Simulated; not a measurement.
A geometry from early in the relaxation of a constructed model of the (111) surface of fcc Ir, a layer of Os in place of the second plane (bottom of the slab: a bare face, its two planes held).

```yaml
crystal:
  lattice:
    - [2.73720, 0.00000, 0.00000]
    - [-1.36860, 2.37048, 0.00000]
    - [0.00000, 0.00000, 27.50000]
  atoms:
    - { symbol: Ir, position: [0.33333, 0.66667, 0.29617] }
    - { symbol: Ir, position: [0.66667, 0.33333, 0.37744] }
    - { symbol: Ir, position: [0.00000, 0.00000, 0.45871] }
    - { symbol: Ir, position: [0.33333, 0.66667, 0.53998] }
    - { symbol: Os, position: [0.66667, 0.33333, 0.62190] }
    - { symbol: Ir, position: [0.00000, 0.00000, 0.70383] }
```

Slab: 6 atoms, 11.2 Å thick at the start with caps and adatoms (thin: gaps and levels are the slab's own); k 16x16x1, smearing 0.1 eV, dipole-corrected; one frame; symmetry of the start imposed; no spin, no spin-orbit, no U.

Question: Which of the free atoms feel forces over three tenths of the largest in PBE, and what are they? Held atoms (counted from 1): 1, 2.

Answer: 

```
atom  Fx (eV/Å)    Fy     Fz
----  ---------  ----  -----
Ir6        0.00  0.00  -1.10
Ir4        0.00  0.00   1.00
Ir3        0.00  0.00  -0.45
Os5        0.00  0.00   0.41
```
